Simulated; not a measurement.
# MgSe: response to strain

Take MgSe in the rock salt structure (space group Fm-3m, No. 225; a = 5.472 Å) as the base. Axes: x, y, z lie along the cube axes.

Strains are applied to the cell and any free atomic positions relax.

All numbers come from r2SCAN/PAW, spin-orbit coupling left out.

Candidates:
(a) uniaxial strain ε_zz = +1.50 %
(b) uniaxial strain ε_zz = +1.00 %
(c) uniaxial strain ε_zz = +2.50 %

Before the change:

Band gap: 2.48 eV

### Question
Order them by band gap, lowest first.

### Answer
(c) uniaxial strain ε_zz = +2.50 % (2.32 eV), (a) uniaxial strain ε_zz = +1.50 % (2.38 eV), (b) uniaxial strain ε_zz = +1.00 % (2.41 eV)

Semilocal Kohn–Sham gaps tend to fall short of experiment. Whether these cells are dynamically stable was not tested.
